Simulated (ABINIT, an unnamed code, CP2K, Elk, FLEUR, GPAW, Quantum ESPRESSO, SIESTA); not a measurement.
# CdF₂ (Fm-3m, 3 atoms in the cell) computed with different codes at matched settings

Self-consistent single point, at a second geometry (lattice scaled by 0.98). First geometry:

```
CdF2
1.0
    0.00000     2.72077     2.72077
    2.72077     0.00000     2.72077
    2.72077     2.72077     0.00000
Cd F
1 2
Direct
  0.00000   0.00000   0.00000
  0.25000   0.25000   0.25000
  0.75000   0.75000   0.75000
```

Shared settings, as the unnamed code writes them: kpoints.mp_grid.grid = 7 7 7; scf.occupations.method = fermi_dirac; scf.occupations.width = 0.02 eV. Potentials and cutoffs stand in the table.

```
code                                                                                                                                      model  ΔF from the first geometry (meV/atom)  pressure (GPa)  gap on the mesh (eV)         cutoff
----------------  -----------------------------------------------------------------------------------------------------------------------------  -------------------------------------  --------------  --------------------  -------------
SIESTA            GGA PBEsol, numerical atomic orbitals DZP, PseudoDojo PBEsol standard norm-conserving potentials (rewritten from UPF to PSML)                                  -32.4           -2.45                 3.168    grid 350 Ry
ABINIT                                                                                       PBEsol, PAW (JTH v2.0 PBE PAW, files made for PBE)                                   -0.4            2.81                 3.070          24 Ha
Elk                                           PBEsol, all-electron FP-LAPW, Elk's shipped species files, APW+lo basis with extra local orbitals                                   -0.4               –                 3.100     rgkmax 7.5
unnamed                                                                                                         PBEsol, PAW files made with PBE                                   -0.6            2.89                 3.100         420 eV
CP2K                                                                 PBEsol, GPW, DZVP-MOLOPT-PBE-GTH basis, GTH-PBE potentials (POTENTIAL_UZH)                                   11.1            5.46                 3.000    grid 550 Ry
GPAW                                                                                      PBEsol, GPAW PAW datasets PBEsol (made by gpaw-setup)                                   -2.1               –                 3.070         950 eV
FLEUR                                                                           PBEsol, all-electron FLAPW (FLEUR), scalar-relativistic valence                                    1.9               –                 3.214  Kmax 4 1/bohr
Quantum ESPRESSO                                                          PBEsol, PseudoDojo standard norm-conserving (PBESOL) pseudopotentials                                   -1.1            3.20                 3.123         105 Ry
```

For ABINIT (by 0.5 GPa) and the unnamed code (by 0.4 GPa) the energy change implies a higher mean pressure, against the two pressures, than for the other programs: a sign of finite-basis (Pulay) stress.

A dash marks a value that a program does not give, or that is left out as unsure.

Gaps are read on the mesh.

The spread over the programs that give each value: ΔF from the first geometry within 43.5 meV/atom; pressure within 7.91 GPa; gap on the mesh within 0.214 eV.

SIESTA and CP2K use small atom-centred bases, whose incompleteness enters pressures, forces and empty levels differently from a plane-wave cutoff. Elk and FLEUR treat all electrons, but the usual bases taken here (sphere radii, linearisation, local orbitals, empty states) were not tested for convergence, so the values are no reference for the others. The unnamed code's pressure is given at a fixed set of plane waves, as the other plane-wave codes print theirs; with its correction for the finite basis it is 3.33 GPa (the shift of 0.44 GPa shows how far the cutoff is from converged). The pressure of GPAW is left out: its cutoff lies under the one at which its stress was checked. In the pressure, SIESTA (by 5.34) and CP2K (by 2.57) lie more than 1 GPa from the median of the plane-wave programs. In the gap, FLEUR (by 0.130) lies more than 0.12 eV from the median of the plane-wave programs.

The starting cell comes from a database of computed structures (which also holds hypothetical and non-ambient phases and stackings), without a prior relaxation at this level. Its lattice was rescaled by a random factor within 2.5 % of one. For this run, on top of that: lattice scaled by 0.98.

Keys are those of the unnamed code.
